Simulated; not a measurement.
**InSe: layers cut in half through the In–In bonds, one half layer a cell, next half layer shifted by a/√3 one way, start R3m**

The parent structure is InSe in the beta-GaS type structure (space group P6_3/mmc, No. 194; a = 3.9529 Å, c = 16.3090 Å; layered, stacked along the Cartesian z axis).

Now apply this change: each Se–In–In–Se layer is cut through its In–In bonds, and the two-atom In–Se half layers are stacked (one half layer a cell, next half layer shifted by a/√3 one way, start R3m; a/√3 is a third of the long diagonal of a hexagonal layer's cell, and shifts in brackets are in units of the in-plane vectors) and relaxed.

Calculations: PBEsol-D3(BJ)/PAW, without spin-orbit coupling, earlier PAW set. Settings: 14×14×14 k-points, 0.05 eV Fermi–Dirac smearing, for the changed cell.

* **Volume per atom**: 29.03 Å³ (base 27.59 Å³)
* **Density**: 5.54 g/cm³ (base 5.83 g/cm³)
* **Shortest interatomic distance**: 2.712 Å (base 2.624 Å)
* **Energy relative to the base (σ→0)**: +0.24 eV/atom (to 0.01 eV only: unlike meshes or grids)
* **Band gap**: zero (an upper bound: an edge found on the path is not a true extremum; the base alone) (base 0.43 eV)

The changed crystal is hypothetical and no longer layered: it has no In–In bonds, and each atom has four neighbours of the other element, as in zinc blende stretched along the stacking axis. The energy and the closed gap reflect this change of bonding, not a mere restacking of whole layers.

Final structure:

```
InSe
1.0
    1.99339     1.15089     4.21738
   -1.99339     1.15089     4.21738
    0.00000    -2.30177     4.21738
Se In
1 1
Cartesian
  0.00000   0.00000   8.38125
  0.00000   0.00000   5.59840
```

Stability against distortions was not tested. The final runs are not spin-polarised.
